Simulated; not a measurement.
Ga(P,As): Ga₈As₇P

A 64-atom cell of Ga(P,As) started in the zinc blende structure, site fractions P 0.125, As 0.875, short-range order -0.10 among the nearest mixed sites of the first mixed sublattice (0 is random, a negative value favours unlike neighbours), space group P1 at the end.

The mixing enthalpy is taken against the end members in the zinc blende type, relaxed in the same cell and mesh.

The numbers are results of PBE (plane waves to 420 eV, PAW), not measurements. Spin–orbit coupling is left out; PBE gaps are too small against experiment. Its k-point mesh 2×2×2 shifted by 0.5, 0.5, 0.5, Fermi–Dirac width 0.01 eV.

volume per atom: 23.32 Å³
As–Ga bonds (within 1.22 times the sum of covalent radii): 2.483 Å on average, from 2.473 to 2.498 (112)
Ga–P bonds (within 1.22 times the sum of covalent radii): 2.412 Å on average, from 2.404 to 2.423 (16)
mixing enthalpy per site of the mixed sublattice: 6 meV
departure of the mean lattice parameter from Vegard's line: under 0.15 %, inside the noise of the relaxations
PBE gap over the mesh and listed points off it: 0.32 eV

```xyz
64
Lattice="11.4275 0.0001 -0.0004 0.0001 11.4272 0.0000 -0.0004 0.0000 11.4275" Properties=species:S:1:pos:R:3 pbc="T T T"
Ga     5.7140    -0.0057     0.0054
Ga     8.5764     2.8625     0.0018
Ga     8.6123     0.0325     2.9026
Ga     0.0000    -0.0051     0.0052
Ga     2.8509     2.8625     0.0086
Ga     5.7200     5.7136     0.0077
Ga     8.5638     8.5770     0.0141
Ga     2.8487    -0.0077     2.8583
Ga     5.7165     2.8649     2.8620
Ga     8.6084     5.7521     2.8970
Ga     5.7195    -0.0075     5.7140
Ga     8.6077     2.8246     5.6748
Ga     8.5722    -0.0053     8.5629
Ga     0.0059     5.7011     0.0081
Ga     2.8519     8.5765     0.0014
Ga    -0.0342     2.8243     2.8985
Ga     2.8898     5.7424     2.9011
Ga     5.6812     8.5351     2.8958
Ga     0.0047     0.0679     5.7148
Ga     2.8087     2.8256     5.7532
Ga     5.6759     5.7421     5.6743
Ga     8.6130     8.5384     5.6728
Ga     2.8090     0.0346     8.5178
Ga     5.7169     2.8624     8.5589
Ga     8.5698     5.7016     8.5572
Ga    -0.0378     8.5382     2.9023
Ga    -0.0379     5.7493     5.6735
Ga     2.8897     8.5377     5.6747
Ga     0.0397     2.8223     8.5228
Ga     2.8510     5.7112     8.5631
Ga     5.7128     8.5765     8.5633
Ga     0.0064     8.5785     8.5575
As     7.1550     1.4270     1.4428
As     9.9997     4.2855     1.4543
P     10.0122     1.4286     4.2982
As     1.4160     1.4298     1.4424
As     4.2832     4.2963     1.4420
As     7.1434     7.1416     1.4539
As    10.0010     9.9991     1.4535
As     4.2728     1.4299     4.2972
As     7.1550     4.2966     4.2879
P     10.0000     7.1423     4.2861
As     7.1545     1.4299     7.1277
As    10.0119     4.2748     7.1175
As    10.0110     1.4300     9.9862
As     1.4274     7.1426     1.4534
As     4.2856     9.9876     1.4428
As     1.4173     4.2856     4.2961
P      4.2844     7.1419     4.2863
As     7.1540     9.9880     4.2846
P      1.4150     1.4287     7.1264
As     4.2737     4.2849     7.1262
As     7.1429     7.1427     7.1170
As    10.0096    10.0090     7.1161
As     4.2724     1.4267     9.9860
As     7.1425     4.2848     9.9981
As     9.9997     7.1426     9.9982
As     1.4161     9.9978     4.2982
As     1.4272     7.1414     7.1167
As     4.2713     9.9993     7.1289
As     1.4256     4.2736     9.9860
As     4.2841     7.1416     9.9979
As     7.1429     9.9992     9.9973
As     1.4286    10.0109     9.9868
```
